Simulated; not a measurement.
SnO2 (P4_2/mnm), PBEsol, rigid bands: band gap 0.92 eV, N_c = 2.03e18 cm⁻³ and N_v = 4.73e19 cm⁻³ at 300 K, conductivity masses along x (a = (4.77, 0.00, 0.00) Å; b = (0.00, 4.77, 0.00) Å; c = (0.00, 0.00, 3.21) Å) of 0.197 mₑ (electrons) and 1.40 mₑ (holes). Take k_BT = 0.02585 eV.

Problem. Find the intrinsic carrier density and the intrinsic Fermi level.

Solution. n_i = √(N_c N_v) exp(−E_g/2k_BT) = 9.80e18 × exp(−17.79) = 1.8e11 cm⁻³. The level lies (k_BT/2) ln(N_v/N_c) = 41 meV from mid-gap (positive towards the conduction band). Each 0.1 eV added to the gap lowers n_i by a factor of 6.9.

Problem. What thermal injection velocity √(2k_BT/πm) limits a ballistic channel along the direction named?

Solution. 1.21e7 cm/s for electrons and 4.55e6 cm/s for holes, a ratio of √(m_h/m_e) = 2.67, for dilute carriers.

Rigid, parabolic bands with the computed gap, which PBEsol puts far below the measured one, so that the real n_i of SnO2 is many orders of magnitude lower; masses take one relaxation time for all states. Spin-orbit coupling is left out; where it splits the top of the valence band, N_v and the p-type Seebeck coefficient come out somewhat high without it.
